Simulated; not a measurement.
```
CELL_PARAMETERS angstrom
      4.71039     0.00000     0.00000
      0.00000     6.65201     0.00000
      0.00000     0.00000    46.94260
ATOMIC_POSITIONS crystal
  Sn 0.00000 0.99584 0.00102
  Sn 0.50000 0.24480 0.99939
  Sn 0.50000 0.48429 0.05029
  Sn 0.00000 0.73407 0.05017
  Sn 0.00000 0.98703 0.10007
  Sn 0.50000 0.23688 0.10057
  Sn 0.50000 0.48710 0.15060
  Sn 0.00000 0.73702 0.15024
  Sn 0.00000 0.98702 0.20038
  Sn 0.50000 0.23699 0.20067
  Sn 0.50000 0.48702 0.25078
  Sn 0.00000 0.73699 0.25048
  Sn 0.00000 0.98710 0.30056
  Sn 0.50000 0.23702 0.30091
  Sn 0.50000 0.48703 0.35108
  Sn 0.00000 0.73688 0.35059
  Sn 0.00000 0.98429 0.40086
  Sn 0.50000 0.23407 0.40099
  Sn 0.50000 0.49584 0.45014
  Sn 0.00000 0.74480 0.45177
  In 0.00000 0.00556 0.50022
  Sb 0.50000 0.25719 0.50141
  In 0.50000 0.51630 0.55098
  Sb 0.00000 0.76456 0.55112
  In 0.00000 0.01336 0.60117
  Sb 0.50000 0.26219 0.60064
  In 0.50000 0.51298 0.65060
  Sb 0.00000 0.76190 0.65093
  In 0.00000 0.01300 0.70079
  Sb 0.50000 0.26192 0.70050
  In 0.50000 0.51300 0.75036
  Sb 0.00000 0.76192 0.75065
  In 0.00000 0.01298 0.80055
  Sb 0.50000 0.26190 0.80023
  In 0.50000 0.51336 0.84999
  Sb 0.00000 0.76219 0.85052
  In 0.00000 0.01630 0.90018
  Sb 0.50000 0.26456 0.90003
  In 0.50000 0.50556 0.95093
  Sb 0.00000 0.75719 0.94975
```

Method: PBE (plane waves to 420 eV, PAW). Scalar-relativistic, without spin–orbit coupling; with elements this heavy it can move edges by tenths of an eV. Its k-point mesh 7×5×1, Fermi–Dirac width 0.01 eV.

**Question.** This cell holds two materials in layers. Name them, and give its gap.

**Answer.** A (110) superlattice of 10 layers of Sn and 10 of InSb (Sn in the diamond structure, grey tin; InSb in zinc blende), in-plane lattice that of Sn; the cell holds Sn20In10Sb10; the substrate's cell, relaxed on its own mesh, departs from cubic by 0.1 %.
| Item | Value |
|---|---|
| strain of bulk InSb held on this lattice, in plane and along the normal | +0.38 and +0.24 %, then -0.18 % |
| PBE gap of the superlattice over the mesh and listed points off it | closed, bands overlapping by 0.1 eV |
